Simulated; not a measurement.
A structure of Bi2Se3 on Bi2Se3 on Bi2Se3 (facing atoms over hollows or bridges) off equilibrium:

```yaml
crystal:
  lattice:
    - [4.12556, 0.00000, 0.00000]
    - [-2.06278, 3.57284, 0.00000]
    - [0.00000, 0.00000, 46.40000]
  atoms:
    - { symbol: Se, position: [0.33333, 0.66667, 0.19397] }
    - { symbol: Bi, position: [0.66667, 0.33333, 0.23060] }
    - { symbol: Se, position: [0.00000, 0.00000, 0.27371] }
    - { symbol: Bi, position: [0.33333, 0.66667, 0.31681] }
    - { symbol: Se, position: [0.66667, 0.33333, 0.35345] }
    - { symbol: Se, position: [0.33333, 0.66667, 0.42026] }
    - { symbol: Bi, position: [0.66667, 0.33333, 0.45690] }
    - { symbol: Se, position: [0.00000, 0.00000, 0.50000] }
    - { symbol: Bi, position: [0.33333, 0.66667, 0.54310] }
    - { symbol: Se, position: [0.66667, 0.33333, 0.57974] }
    - { symbol: Se, position: [0.33333, 0.66667, 0.64655] }
    - { symbol: Bi, position: [0.66667, 0.33333, 0.68319] }
    - { symbol: Se, position: [0.00000, 0.00000, 0.72629] }
    - { symbol: Bi, position: [0.33333, 0.66667, 0.76940] }
    - { symbol: Se, position: [0.66667, 0.33333, 0.80603] }
```

Computed with PBE+D3(BJ) (plane waves to 420 eV, PAW). Spin–orbit coupling is left out. Its k-point mesh 9×9×1, Fermi–Dirac width 0.01 eV. A dipole correction is on.

Q: What forces act on the atoms (eV/Å, in the order given)?

A: 
```
atom     Fx     Fy      Fz
----  -----  -----  ------
Se1   0.000  0.000   0.809
Bi2   0.000  0.000  -0.477
Se3   0.000  0.000   0.013
Bi4   0.000  0.000   0.482
Se5   0.000  0.000  -0.712
Se6   0.000  0.000   0.715
Bi7   0.000  0.000  -0.478
Se8   0.000  0.000  -0.001
Bi9   0.000  0.000   0.479
Se10  0.000  0.000  -0.715
Se11  0.000  0.000   0.712
Bi12  0.000  0.000  -0.481
Se13  0.000  0.000  -0.013
Bi14  0.000  0.000   0.478
Se15  0.000  0.000  -0.809
```
